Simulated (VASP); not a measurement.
# CsCl: band gap against strain

CsCl (CsCl type, Pm-3m, 37.283 Å³/atom and stress up to 0.03 GPa in the relaxed cell, cube axes along x, y and z) under a strain ε along a cube axis (axis z), the other axes held. PBE in VASP (plane waves, PAW), 480 eV, 8×8×8 Γ-centred mesh, Gaussian smearing 0.05 eV; ions are relaxed, or left where forces stay under 0.02 eV/Å, within the symmetry of each cell. Against the start cell, which lies near the measured one, the relaxed cell differs by 6.6 % in volume; the values below rest on it. Gaps are the smallest on the run's k-mesh, which can miss an edge that lies off it, without spin-orbit coupling; in all rows the valence edge lies at Γ and the conduction edge at Γ.

Here s stands for strain and Eg for gap.

```csv
strain (%),gap (eV)
-3.00,?
-1.50,5.019
-1.00,5.010
-0.50,5.000
0.00,4.989
```

The 4 complete rows are fitted with a straight line, Eg against s. Means: s -0.75000, Eg 5.0045. About the means, the sum of products is -0.025000 and the sum of squares of s is 1.2500; the slope is their ratio. Least squares gives Eg = 4.9895 - 0.02000·s. Residuals (row less fit): -0.0005, 0.0005, 0.0005, -0.0005; standard error 0.0007 (degrees of freedom: 2). Over these rows the gap moves by -2.00 ± 0.06 eV per unit strain.

### Question
Predict the withheld Eg at s = -3.00 from the fit, and compare with the calculation.

### Answer
Eg = 4.9895 - 0.02000 × (-3.0) = 5.0495 eV. The calculation gives 5.041 eV, 0.0085 eV below the prediction (16.3 % of the range of Eg in the table). The row lies outside the fitted rows, so this is an extrapolation. From the scatter of the fitted rows alone, a prediction at this place has a standard error of 0.0016 eV, so the miss is 5.3 times that.

A polynomial of degree 2 through the 6 other runs of the series gives 5.041 there, so most of the miss is curvature that the fit leaves out. Rows are the converged runs of the series near zero and its far end, less any whose ions stayed unrelaxed beside relaxed ones; series whose fitted rows scatter by over a few per cent of the range, as at a crossing or softening among them, aren't shown in this form. Most that stay on the fit to the last digits aren't either.
